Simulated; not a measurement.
A structure of Ag-slab on ZrN(111), Zr-ended-slab (a run towards one local minimum of the spacing) (layers strained to one cell) off equilibrium:

```yaml
crystal:
  lattice:
    - [5.55964, 0.00000, 0.00000]
    - [-2.77982, 4.81479, 0.00000]
    - [0.00000, 0.00000, 35.70600]
  atoms:
    - { symbol: Zr, position: [0.33333, 0.33333, 0.25206] }
    - { symbol: Zr, position: [0.66667, 0.00000, 0.25206] }
    - { symbol: Zr, position: [0.00000, 0.66667, 0.25206] }
    - { symbol: N, position: [0.33333, 0.00000, 0.28909] }
    - { symbol: N, position: [0.66667, 0.66667, 0.28909] }
    - { symbol: N, position: [0.00000, 0.33333, 0.28909] }
    - { symbol: Zr, position: [0.00000, 0.00000, 0.32612] }
    - { symbol: Zr, position: [0.33333, 0.66667, 0.32612] }
    - { symbol: Zr, position: [0.66667, 0.33333, 0.32612] }
    - { symbol: N, position: [0.33333, 0.33333, 0.36314] }
    - { symbol: N, position: [0.66667, 0.00000, 0.36314] }
    - { symbol: N, position: [0.00000, 0.66667, 0.36314] }
    - { symbol: Zr, position: [0.33333, 0.00000, 0.40017] }
    - { symbol: Zr, position: [0.66667, 0.66667, 0.40017] }
    - { symbol: Zr, position: [0.00000, 0.33333, 0.40017] }
    - { symbol: N, position: [0.00000, 0.00000, 0.43720] }
    - { symbol: N, position: [0.33333, 0.66667, 0.43720] }
    - { symbol: N, position: [0.66667, 0.33333, 0.43720] }
    - { symbol: Zr, position: [0.33333, 0.33333, 0.47423] }
    - { symbol: Zr, position: [0.66667, 0.00000, 0.47423] }
    - { symbol: Zr, position: [0.00000, 0.66667, 0.47423] }
    - { symbol: Ag, position: [0.16667, 0.33333, 0.55052] }
    - { symbol: Ag, position: [0.16667, 0.83333, 0.55052] }
    - { symbol: Ag, position: [0.66667, 0.33333, 0.55052] }
    - { symbol: Ag, position: [0.66667, 0.83333, 0.55052] }
    - { symbol: Ag, position: [0.33333, 0.66667, 0.61633] }
    - { symbol: Ag, position: [0.33333, 0.16667, 0.61633] }
    - { symbol: Ag, position: [0.83333, 0.66667, 0.61633] }
    - { symbol: Ag, position: [0.83333, 0.16667, 0.61633] }
    - { symbol: Ag, position: [0.50000, 0.50000, 0.68214] }
    - { symbol: Ag, position: [0.50000, 0.00000, 0.68214] }
    - { symbol: Ag, position: [0.00000, 0.50000, 0.68214] }
    - { symbol: Ag, position: [0.00000, 0.00000, 0.68214] }
    - { symbol: Ag, position: [0.16667, 0.33333, 0.74795] }
    - { symbol: Ag, position: [0.16667, 0.83333, 0.74795] }
    - { symbol: Ag, position: [0.66667, 0.33333, 0.74795] }
    - { symbol: Ag, position: [0.66667, 0.83333, 0.74795] }
```

These are PBE+D3(BJ) (plane waves to 420 eV, PAW) values and carry that method's errors. No spin–orbit coupling. Its k-point mesh 7×7×1, Fermi–Dirac width 0.05 eV. A dipole correction is on.

Q: What forces act on the atoms (eV/Å, in the order given)?

A: 
```
atom      Fx      Fy      Fz
----  ------  ------  ------
Zr1    0.003   0.000   0.812
Zr2   -0.002   0.003   0.812
Zr3   -0.001  -0.003   0.812
N4     0.000   0.000  -0.139
N5     0.000   0.000  -0.139
N6     0.000   0.000  -0.139
Zr7    0.000   0.000  -1.156
Zr8    0.000   0.000  -1.160
Zr9    0.000   0.000  -1.139
N10    0.000   0.002  -0.004
N11   -0.002  -0.001  -0.004
N12    0.002  -0.001  -0.004
Zr13   0.002   0.002   1.156
Zr14   0.001  -0.003   1.156
Zr15  -0.003   0.001   1.156
N16    0.000   0.000   0.201
N17    0.000   0.000   0.200
N18    0.000   0.000   0.102
Zr19   0.371  -0.004  -0.337
Zr20  -0.182   0.324  -0.337
Zr21  -0.190  -0.319  -0.337
Ag22  -0.401   0.000  -0.586
Ag23   0.200   0.348  -0.586
Ag24   0.000   0.000  -1.062
Ag25   0.201  -0.348  -0.586
Ag26   0.000   0.000   0.076
Ag27   0.042  -0.012   0.069
Ag28  -0.032  -0.030   0.069
Ag29  -0.010   0.042   0.069
Ag30   0.004   0.017  -0.091
Ag31  -0.017  -0.005  -0.091
Ag32   0.012  -0.012  -0.091
Ag33   0.000   0.000  -0.099
Ag34  -0.001  -0.006   0.350
Ag35  -0.005   0.004   0.350
Ag36   0.000   0.000   0.349
Ag37   0.006   0.002   0.350
```
